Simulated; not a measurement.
Worked example: self-consistent single point of ScCuO2 (P1, 8 atoms in the cell) in the unnamed code

Level of theory: LDA (PW92), PAW files made with PBE (plane waves; the unnamed code).

Input as run:

Unnamed-code input:
```yaml
crystal:
  lattice:
    - [3.221380, 0.000000, 0.000000]
    - [-1.610690, 2.789797, 0.000000]
    - [0.000000, 0.000000, 11.380100]
  atoms:
    - { symbol: Sc, position_ang: [0.048867, -0.010208, -0.030647] }
    - { symbol: Sc, position_ang: [0.005165, 0.032504, 5.677190] }
    - { symbol: Cu, position_ang: [1.541042, 0.937090, 8.530694] }
    - { symbol: Cu, position_ang: [-0.000185, 1.841007, 2.841053] }
    - { symbol: O, position_ang: [0.049131, 1.905183, 4.691606] }
    - { symbol: O, position_ang: [1.582474, 0.909859, 6.730248] }
    - { symbol: O, position_ang: [1.587254, 0.955651, 10.401423] }
    - { symbol: O, position_ang: [0.018322, 1.798306, 0.988771] }
basis:
  ecutwfc: 30.9 Ry
kpoints:
  mp_grid:
    grid: [5, 5, 2]
hamiltonian:
  xc: lda
  pseudopotentials:
    paw: { folder: ./paw }
    kind: paw
scf:
  occupations:
    method: fixed
output:
  forces: true
  eigenvalues: true
  stress: true
```

The program printed (abridged):

```
Pseudopotentials: kind: paw
Pseudopotential: Sc, paw, valence charge 11
Pseudopotential: Cu, paw, valence charge 19
Pseudopotential: O, paw, valence charge 6
Crystal: 8 atoms, lattice volume = 102.273 Å³
Basis set: ecut = 420.4159175005146 eV, 2031 PW (Γ)
Bands: 51, of which v1, the nominal top of the filled ones, is band 42 counted from 1 (41 counted from 0)
Symmetry: 1 space group operations
Space group: P1 (ITA 1), of the structure as read, at distance tolerance 4.7e-5 Å
k-points: 26 of 50 (time reversal used)
PAW frozen core: Sc, regenerated for the run's functional, and the local potential with it
PAW frozen core: Cu, regenerated for the run's functional, and the local potential with it
PAW frozen core: O, regenerated for the run's functional, and the local potential with it
Initial density: superposition of atomic densities (chi_scale 0.1, normalization cell, long waves kept (reshape's long-wave potential 0.16 eV rms))
Initial wavefunctions: pseudopotential atomic-orbital guess
Eigensolver: davidson
Functional: x = slater, c = lda
SCF iter   1: F=—  HF=-19519.803466 eV  |F-HF|=—  |Δ(HF+E_count)|=         —  Δρ=5.40e-2  dr2=1.88e0  ethr=3.10e-3  ⟨swp⟩=3.6  Hψ=3671  notcnv=0  defer=67
all-band conjugate gradients solve this SCF's bands
preconditioner: auto → Resta (q_TF=auto, 2.640 Å⁻¹)
SCF iter   2: F=—  HF=-19519.684447 eV  |F-HF|=—  |Δ(HF+E_count)|=   1.19e-1  Δρ=3.22e-2  dr2=6.69e-1  ethr=2.24e-3  ⟨swp⟩=2.2  Hψ=2263  notcnv=0  defer=67
SCF iter   3: F=—  HF=-19519.764617 eV  |F-HF|=—  |Δ(HF+E_count)|=   8.02e-2  Δρ=1.68e-2  dr2=1.95e-1  ethr=7.96e-4  ⟨swp⟩=2.0  Hψ=1931  notcnv=0  defer=172
SCF iter   4: F=—  HF=-19519.813481 eV  |F-HF|=—  |Δ(HF+E_count)|=   4.89e-2  Δρ=2.69e-2  dr2=4.21e-1  ethr=2.32e-4  ⟨swp⟩=2.1  Hψ=2689  notcnv=0  defer=175
SCF iter   5: F=—  HF=-19519.736494 eV  |F-HF|=—  |Δ(HF+E_count)|=   7.70e-2  Δρ=3.52e-3  dr2=7.51e-3  ethr=2.32e-4  ⟨swp⟩=2.0  Hψ=2366  notcnv=0  defer=179
SCF iter   6: F=—  HF=-19519.736304 eV  |F-HF|=—  |Δ(HF+E_count)|=   1.90e-4  Δρ=9.57e-4  dr2=7.46e-4  ethr=8.94e-6  ⟨swp⟩=2.1  Hψ=1845  notcnv=0  defer=172
SCF iter   7: F=—  HF=-19519.736872 eV  |F-HF|=—  |Δ(HF+E_count)|=   5.68e-4  Δρ=1.46e-3  dr2=1.39e-3  ethr=8.88e-7  ⟨swp⟩=2.0  Hψ=2439  notcnv=0  defer=107
SCF iter   8: F=—  HF=-19519.736732 eV  |F-HF|=—  |Δ(HF+E_count)|=   1.40e-4  Δρ=7.90e-4  dr2=4.10e-4  ethr=8.88e-7  ⟨swp⟩=2.0  Hψ=2439  notcnv=0  defer=83
SCF iter   9: F=—  HF=-19519.736641 eV  |F-HF|=—  |Δ(HF+E_count)|=   9.07e-5  Δρ=1.90e-4  dr2=2.67e-5  ethr=4.88e-7  ⟨swp⟩=2.0  Hψ=1574  notcnv=0  defer=28
SCF iter  10: F=—  HF=-19519.736637 eV  |F-HF|=—  |Δ(HF+E_count)|=   4.56e-6  Δρ=6.80e-5  dr2=3.77e-6  ethr=3.18e-8  ⟨swp⟩=2.0  Hψ=2393  notcnv=0  defer=27
SCF iter  11: F=—  HF=-19519.736637 eV  |F-HF|=—  |Δ(HF+E_count)|=   4.22e-8  Δρ=2.20e-5  dr2=3.60e-7  ethr=4.49e-9  ⟨swp⟩=2.0  Hψ=1927  notcnv=0  defer=27
SCF iter  12: F=—  HF=-19519.736637 eV  |F-HF|=—  |Δ(HF+E_count)|=   3.82e-8  Δρ=1.59e-5  dr2=2.10e-7  ethr=1.19e-10  ⟨swp⟩=10.8  Hψ=5317  notcnv=0
SCF iter  13: F=-19519.736637 eV  HF=-19519.736637 eV  |F-HF|=3.61e-9  |Δ(HF+E_count)|=   4.48e-8  Δρ=2.62e-6  dr2=7.43e-9  ethr=1.19e-10  ⟨swp⟩=2.0  Hψ=4463  notcnv=0
SCF 1 converged in 13 iterations: F = -19519.736637 eV  dr2 = 7.43e-9
SCF converged after 13 iterations
Free energy (F): -19519.736637 eV
Harris-Foulkes:  -19519.736637 eV  (|F-HF|=3.61e-9)
Internal energy: -19519.736637 eV  (E = F + TS)
E sigma→0 (E₀):  -19519.736637 eV
Fermi energy:    8.700957 eV
--- Per-component energies (eV) ---
  E_band       = -1295.002734
  E_kinetic    = 1607.685006
  E_local      = -14114.920993  (includes V_loc(G=0)·N_el)
  E_nonlocal   = 2300.566462
  E_hartree    = 5837.673939
  E_xc         = -587.997492
  E_vxc        = -749.163798  (∫ρ·V_xc dr)
  E_paw        = -5990.327958  (= ΣΔE_a)
  E_vpaw       = -2014.526710  (= ΣTr[D̂ρ^β])
  E_aug_tail   = 0.004712  (compensation charges beyond the density's cutoff)
  E_ewald      = -8574.317166
  E_core_change = 1.896854  (= ΣΔE_core)
  E_smearing   = -0.000000  (= −TS)
  E_closure    = -0.000000  (closes the sum)
  Σ components = -19519.736637   (vs F -19519.736637, Δ=0.00e0)
--- Forces (eV/Å), atoms counted from 1 ---
  atom   1  Sc    -0.33837727    -0.04069539     0.48189397
  atom   2  Sc     0.06347321    -0.06252625     0.36710040
  atom   3  Cu     0.16451595    -0.00743805     0.69734044
  atom   4  Cu     0.08576900     0.03980501    -0.14483910
  atom   5  O     -0.41789917    -0.26240767    -0.58044166
  atom   6  O      0.22680415     0.28085515    -0.30937677
  atom   7  O      0.29861301    -0.35783075    -1.29414497
  atom   8  O     -0.08289877     0.41023846     0.78248310
  max |Σ_I F_I| component: 1.54e-5 eV/Å
--- Stress (GPa, compression-positive) ---
       -5.519448       0.568029       0.299831
        0.568029      -5.217246       1.714213
        0.299831       1.714213     -11.979687
  P = ⅓ Tr σ = -7.5721 GPa (-75.721 kbar)
  The stress holds the Pulay correction. Without it, at fixed plane waves, as pw.x and ABINIT print it: P = -7.9879 GPa
--- Band table (eV; the first three rows and the last of 26) ---
  k-point 0: bands = ["-101.5962", "-101.5757", "-59.6242", "-59.5912", "-59.3342", "-59.3250", "-59.3173", "-59.3127", "-39.3974", "-39.1503", "-18.4679", "-18.2440", "-18.1108", "-18.1081", "-17.8725", "-17.8663", "-9.5116", "-9.3020", "-8.3916", [...]
  k-point 1: bands = ["-101.5962", "-101.5757", "-59.6242", "-59.5913", "-59.3343", "-59.3250", "-59.3173", "-59.3127", "-39.3974", "-39.1503", "-18.4679", "-18.2440", "-18.1108", "-18.1081", "-17.8725", "-17.8663", "-9.4738", "-9.3558", "-8.3369", [...]
  k-point 2: bands = ["-101.5961", "-101.5756", "-59.6240", "-59.5911", "-59.3352", "-59.3258", "-59.3185", "-59.3132", "-39.3750", "-39.1266", "-18.4203", "-18.3256", "-18.1824", "-18.1482", "-18.1262", "-17.9075", "-9.1708", "-8.9162", "-8.5130", [...]
  k-point 25: bands = ["-101.5960", "-101.5755", "-59.6239", "-59.5909", "-59.3362", "-59.3271", "-59.3189", "-59.3152", "-39.3448", "-39.0968", "-18.5819", "-18.3324", "-18.3278", "-18.2501", "-18.1279", "-18.0191", "-8.7491", "-8.6901", "-8.5079", [...]
```

The run converged in 13 iterations.

The starting cell comes from a database of computed structures (which also holds hypothetical and non-ambient phases and stackings), without a prior relaxation at this level. Its atoms were displaced at random from the sites of space group no. 194. With a pressure of about -8 GPa the cell is away from its equilibrium volume at this level. Forces in this geometry exceed 1 eV/Å. The unnamed code's pressure includes its estimate of the finite-basis (Pulay) stress. Another mesh or the band path of this cell gives a smaller gap, so a gap read from the levels on this mesh would be too large.
